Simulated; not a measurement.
A self-consistent single point of Al2ZnO4 (Fd-3m, 14 atoms in the cell) with the unnamed code.

Method of the run: PBE, PAW files (plane waves; the unnamed code).

```xyz
14
Lattice="0.0000 4.1180 4.1180 4.1180 0.0000 4.1180 4.1180 4.1180 0.0000" Properties=species:S:1:pos:R:3 pbc="T T T"
Al     5.1475     5.1475     5.1475
Al     5.1475     3.0885     3.0885
Al     3.0885     3.0885     5.1475
Al     3.0885     5.1475     3.0885
Zn     2.0590     2.0590     2.0590
Zn     0.0000     0.0000     0.0000
O      5.0298     3.2062     5.0298
O      7.0888     7.0888     7.0888
O      3.2062     5.0298     5.0298
O      5.2652     5.2652     7.0888
O      5.0298     5.0298     3.2062
O      7.0888     5.2652     5.2652
O      3.2062     3.2062     3.2062
O      5.2652     7.0888     5.2652
```

Reference input (self-consistent single point, DFT, HSE06, plane waves, PAW files made with PBE): basis.ecutwfc = 30.9 Ry; kpoints.mp_grid.grid = 3 3 3; hamiltonian.xc = hse06; hamiltonian.pseudopotentials = {kind: paw} (the program's default PAW files); scf.occupations.method = fixed. This run's input differs from it in these lines:

Unnamed-code input:
```diff
@@ -27,3 +27,3 @@
 hamiltonian:
-  xc: hse06
+  xc: pbe
   pseudopotentials:
```

Output (repeated stretches shortened):

```
SCF iter   1: F=—  HF=-13349.100537 eV  |F-HF|=—  |Δ(HF+E_count)|=         —  Δρ=1.25e-1  dr2=1.61e1  ethr=3.10e-3  ⟨swp⟩=4.8  Hψ=779  notcnv=0  defer=44
all-band conjugate gradients solve this SCF's bands
preconditioner: auto → Resta (q_TF=auto, 2.507 Å⁻¹)
SCF iter   2: F=—  HF=-13344.653390 eV  |F-HF|=—  |Δ(HF+E_count)|=    4.45e0  Δρ=3.60e-2  dr2=1.30e0  ethr=3.10e-3  ⟨swp⟩=3.0  Hψ=484  notcnv=0  defer=48
   [... lines left out ...]
SCF iter   6: F=—  HF=-13344.194610 eV  |F-HF|=—  |Δ(HF+E_count)|=   1.60e-3  Δρ=8.96e-4  dr2=5.16e-4  ethr=1.38e-5  ⟨swp⟩=2.5  Hψ=363  notcnv=0  defer=48
SCF iter   7: F=—  HF=-13344.195040 eV  |F-HF|=—  |Δ(HF+E_count)|=   4.30e-4  Δρ=1.80e-4  dr2=2.93e-5  ethr=6.14e-7  ⟨swp⟩=2.0  Hψ=344  notcnv=0  defer=48
SCF iter   8: F=—  HF=-13344.195179 eV  |F-HF|=—  |Δ(HF+E_count)|=   1.39e-4  Δρ=3.10e-5  dr2=1.36e-6  ethr=3.49e-8  ⟨swp⟩=2.0  Hψ=336  notcnv=0  defer=33
SCF iter   9: F=-13344.195180 eV  HF=-13344.195180 eV  |F-HF|=1.63e-8  |Δ(HF+E_count)|=   7.81e-7  Δρ=5.02e-6  dr2=4.22e-8  ethr=1.19e-10  ⟨swp⟩=15.0  Hψ=1633  notcnv=0
SCF 1 converged in 9 iterations: F = -13344.195180 eV  dr2 = 4.22e-8
Free energy (F): -13344.195180 eV
Internal energy: -13344.195180 eV  (E = F + TS)
E sigma→0 (E₀):  -13344.195180 eV
Fermi energy:    6.754100 eV
--- Forces (eV/Å), atoms counted from 1 ---
  atom   1  Al    -0.00000000     0.00000000    -0.00000000
  atom   2  Al    -0.00000000    -0.00000000    -0.00000000
  atom   3  Al    -0.00000000    -0.00000000     0.00000000
  atom   4  Al    -0.00000000     0.00000000     0.00000000
  atom   5  Zn     0.00000000     0.00000000    -0.00000000
  atom   6  Zn     0.00000000     0.00000000     0.00000000
  atom   7  O     -0.06611218     0.06611218    -0.06611218
  atom   8  O     -0.06611218    -0.06611218    -0.06611218
  atom   9  O      0.06611218    -0.06611218    -0.06611218
   [... lines left out ...]
  atom  14  O      0.06611218    -0.06611218     0.06611218
--- Stress (GPa, compression-positive) ---
       -4.397173       0.000000       0.000000
       -0.000000      -4.397173       0.000000
        0.000000      -0.000000      -4.397173
  P = ⅓ Tr σ = -4.3972 GPa (-43.972 kbar)
  The stress holds the Pulay correction. Without it, at fixed plane waves, as pw.x and ABINIT print it: P = -4.8434 GPa
```

The run converged in 9 iterations. Against the reference run the pressure goes from -11.15 to -4.40 GPa, the largest force goes from 0.264 to 0.115 eV/Å and the gap on the mesh goes from 5.509 to 3.693 eV.

The starting cell comes from a database of computed structures (which also holds hypothetical and non-ambient phases and stackings), without a prior relaxation at this level. Its lattice was rescaled by a random factor within 2.5 % of one. With a pressure of about -4 GPa the cell is away from its equilibrium volume at this level. The unnamed code's pressure includes its estimate of the finite-basis (Pulay) stress.
